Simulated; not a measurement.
## A computed series for Na2S: response to strain

Start from Na₂S in the anti-fluorite structure (space group Fm-3m, No. 225; a = 6.568 Å).

Strains are applied to the cell and any free atomic positions relax.

The values are results of DFT with PBE, PAW potentials and a 420 eV plane-wave cutoff, without spin-orbit coupling, not measurements.

Notes on the quantities. energy relative to the base: free energy F.

```json
[
 {"isotropic strain (%)": "-3", "energy relative to the base (meV/atom)": "18.6"},
 {"isotropic strain (%)": "-2.5", "energy relative to the base (meV/atom)": "?"},
 {"isotropic strain (%)": "-1.5", "energy relative to the base (meV/atom)": "4.4"},
 {"isotropic strain (%)": "0", "energy relative to the base (meV/atom)": "0.0"},
 {"isotropic strain (%)": "0.5", "energy relative to the base (meV/atom)": "0.5"},
 {"isotropic strain (%)": "1", "energy relative to the base (meV/atom)": "1.8"},
 {"isotropic strain (%)": "1.5", "energy relative to the base (meV/atom)": "4.0"},
 {"isotropic strain (%)": "2.5", "energy relative to the base (meV/atom)": "10.7"},
 {"isotropic strain (%)": "3", "energy relative to the base (meV/atom)": "15.2"}
]
```

Fit ΔE = Aε² + Bε³ (ε in %) to the rows shown and predict the withheld row.

Least squares on the printed values gives A = 1.88 and B = -0.063 meV/atom (largest residual 0.0 meV/atom); this predicts 12.7 meV/atom, and the run gives 12.7 meV/atom, in agreement.

Whether these cells are dynamically stable was not tested.
